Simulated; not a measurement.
Consider the following.

End structure of the (111) surface of black phosphorus in its 1x1 cell, outermost plane spacing 0.36 Å in the ideal cut:

```
CELL_PARAMETERS angstrom
      5.32997     0.00000     0.00000
     -1.03478     5.26104     0.00000
      0.00000     0.00000    27.00000
ATOMIC_POSITIONS crystal
  P  0.14555 0.68135 0.30956
  P  0.57182 0.67516 0.30987
  P  0.73852 0.08148 0.32357
  P  0.13595 0.08542 0.32637
  P  0.61702 0.54493 0.38778
  P  0.04210 0.54168 0.38715
  P  0.18957 0.93325 0.41920
  P  0.62123 0.93735 0.41961
  P  0.09189 0.42200 0.49933
  P  0.51479 0.42448 0.49887
  P  0.67294 0.84417 0.50113
  P  0.09584 0.84664 0.50067
  P  0.56651 0.33129 0.58039
  P  0.99817 0.33540 0.58080
  P  0.14563 0.72696 0.61285
  P  0.57072 0.72372 0.61222
  P  0.05179 0.18323 0.67363
  P  0.44921 0.18717 0.67643
  P  0.61592 0.59348 0.69013
  P  0.04219 0.58729 0.69044
```

Slab: 20 atoms, 11.0 Å thick at the start; k 7x7x1, smearing 0.1 eV, dipole-corrected; all atoms relaxed; symmetry of the start imposed; no spin, no spin-orbit, no U.

**Question.** Predict the surface energy (mean of both faces) from PBE with D3(BJ) dispersion run with an electronic-structure code.

**Answer.** 0.97 J/m²

**Question.** Predict the work function of the top face from PBE with D3(BJ) dispersion.

**Answer.** 4.85 eV
